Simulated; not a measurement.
A structure of Ru 3C slid on a slip plane (in a parent form that need not be the stable one) off equilibrium:

```xyz
9
Lattice="2.6953 0.0000 0.0000 -1.3477 2.3342 0.0000 0.8086 0.0000 19.8066" Properties=species:S:1:pos:R:3 pbc="T T T"
Ru     0.0000     0.0000     0.0775
Ru     0.0000     1.5562     2.2059
Ru     0.0000     3.1123     4.4243
Ru     0.0000     0.0000     6.6127
Ru     0.0000     1.5562     8.8029
Ru     0.0000     3.1123    10.9932
Ru     0.0000     0.0000    13.1815
Ru     0.0000     1.5562    15.4000
Ru     0.0000     3.1123    17.5284
```

Computed with PBE (plane waves to 420 eV, PAW). Scalar-relativistic, without spin–orbit coupling; the runs are not spin-polarised. Its k-point mesh 27×27×5, Fermi–Dirac width 0.1 eV.

Q: What forces act on the atoms (eV/Å, in the order given)?

A: 
| atom | Fx | Fy | Fz |
|---|---|---|---|
| Ru1 | -0.229 | -0.438 | -0.023 |
| Ru2 | -0.173 | -0.041 | 0.028 |
| Ru3 | 0.026 | 0.008 | 0.031 |
| Ru4 | 0.004 | 0.005 | -0.042 |
| Ru5 | 0.000 | 0.000 | 0.000 |
| Ru6 | -0.004 | -0.005 | 0.042 |
| Ru7 | -0.026 | -0.008 | -0.031 |
| Ru8 | 0.173 | 0.041 | -0.028 |
| Ru9 | 0.229 | 0.438 | 0.023 |
